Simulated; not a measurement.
The reference is SnSe in the rock salt structure (space group Fm-3m, No. 225; a = 6.060 Å). Axes: x, y, z lie along the cube axes.

Computed with PBE, without spin-orbit coupling, earlier PAW set.

Strains are applied to the cell and any free atomic positions relax; under biaxial strain the out-of-plane vector relaxes too.

One change was made to it. Results:

The pressure goes from zero to 7.6 GPa; the energy grows by 67 meV/atom.

Which change produced these results?
A) biaxial strain −1.48 %, plane normal [001], relaxed out of plane
B) tensor shear ε_xz = −1.13 %
C) uniaxial strain ε_yy = −1.33 %
D) isotropic strain −3.94 %

D, isotropic strain −3.94 %. For comparison, the energy relative to the base in the other runs: tensor shear ε_xz = −1.13 % gives +0.8 meV/atom; biaxial strain −1.48 %, plane normal [001], relaxed out of plane gives +5.3 meV/atom; uniaxial strain ε_yy = −1.33 % gives +2.0 meV/atom.

The mesh was chosen for an insulator and is coarse for the gapless case. No phonon test of stability was made. The final runs are not spin-polarised. Gaps under 0.05 eV, about the width of the smearing, are given as zero.
